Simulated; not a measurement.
Take a 20-atom supercell of Al₂O₃ in the corundum structure (space group R-3c, No. 167; a = 4.808 Å, c = 13.122 Å (hexagonal axes)) at its relaxed geometry as the base.

(Cell as relaxed with PBE.)

Levels (PAW, earlier PAW set): PBE (420 eV, scalar-relativistic without spin-orbit coupling); PBEsol (420 eV, scalar-relativistic without spin-orbit coupling).

Each level relaxes its own structure.

Now apply this change: one Al atom is replaced by O, atoms relaxed at fixed cell, starting from a slightly rattled geometry.

```tsv
quantity	PBE	PBEsol
total moment of the cell	1.0 μB	1.0 μB
gap of the supercell	0.22 eV	0.21 eV
shift of the gap caused by the change	-5.64 eV	-5.83 eV
pressure	7.6 GPa	6.9 GPa
shift of the substituted atom off its lattice site	0.50 Å	0.48 Å
```

PBE's gap of the supercell lies 0.01 eV above PBEsol's; PBE's shift of the gap caused by the change lies 0.19 eV above PBEsol's; PBE's pressure lies 0.64 GPa above PBEsol's; the two agree on the total moment of the cell. Neither level is exact; PBEsol is the comparison here, not a measurement.

The host is non-magnetic; the moment comes with the defect, whose neutral cell has an odd number of electrons. The cell is small, so the values are those of an ordered compound at a high defect concentration; dilute-limit values will differ. The magnetic state is the one reached from a starting moment on the substituted O; another magnetic solution may exist.
